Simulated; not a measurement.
A geometry from early in the relaxation of a 3x3 cell of the 1x1 (111) surface of fcc Pt, relaxed from a rattled start.

```xyz
36
Lattice="8.4216 0.0000 0.0000 -4.2108 7.2934 0.0000 0.0000 0.0000 26.0000" Properties=species:S:1:pos:R:3 pbc="T T T"
Pt     0.0000     1.6207     9.5649
Pt    -1.4036     4.0519     9.5649
Pt    -2.8072     6.4830     9.5649
Pt     2.8072     1.6207     9.5649
Pt     1.4036     4.0519     9.5649
Pt     0.0000     6.4830     9.5649
Pt     5.6144     1.6207     9.5649
Pt     4.2108     4.0519     9.5649
Pt     2.8072     6.4830     9.5649
Pt     1.4036     0.8104    11.8668
Pt     0.0000     3.2415    11.8668
Pt    -1.4036     5.6726    11.8668
Pt     4.2108     0.8104    11.8668
Pt     2.8072     3.2415    11.8668
Pt     1.4036     5.6726    11.8668
Pt     7.0180     0.8104    11.8668
Pt     5.6144     3.2415    11.8668
Pt     4.2108     5.6726    11.8668
Pt    -0.0195     0.0247    14.1098
Pt    -1.3855     2.4760    14.1567
Pt    -2.8059     4.8387    14.1756
Pt     2.8221     0.0059    14.1526
Pt     1.3998     2.4110    14.1767
Pt    -0.0155     4.8228    14.1342
Pt     5.6451    -0.0091    14.1362
Pt     4.2066     2.4522    14.1944
Pt     2.8224     4.8628    14.1208
Pt     0.0183     1.6642    16.4455
Pt    -1.4259     4.0135    16.4253
Pt    -2.7852     6.4690    16.4549
Pt     2.8193     1.6346    16.3809
Pt     1.4171     4.0057    16.4933
Pt    -0.0027     6.4853    16.4998
Pt     5.6073     1.6787    16.3892
Pt     4.2675     3.9954    16.3368
Pt     2.8273     6.4922    16.5021
```

Slab: 36 atoms, 6.9 Å thick at the start (thin: gaps and levels are the slab's own); k 4x4x1, smearing 0.1 eV, dipole-corrected; one frame; no spin, no spin-orbit, no U.

### Question
Which of the free atoms feel forces over three tenths of the largest in PBE, and what are they? Held atoms (counted from 1): 1, 2, 3, 4, 5, 6, 7, 8, 9, 10, 11, 12, 13, 14, 15, 16, 17, 18.

### Answer


```tsv
atom	Fx (eV/Å)	Fy	Fz
Pt35	-0.75	0.98	1.26
Pt26	0.03	-0.56	-1.54
Pt34	0.37	-1.08	0.54
Pt21	0.14	0.71	-0.82
Pt29	0.60	0.57	0.50
Pt31	-0.16	-0.41	0.77
Pt20	-0.14	-0.64	-0.54
Pt24	0.42	0.61	0.23
Pt32	0.01	0.67	-0.31
Pt23	0.07	0.28	-0.60
Pt28	-0.13	-0.60	0.14
Pt19	0.24	-0.27	0.47
Pt33	0.26	-0.17	-0.47
Pt36	-0.09	-0.07	-0.52
```
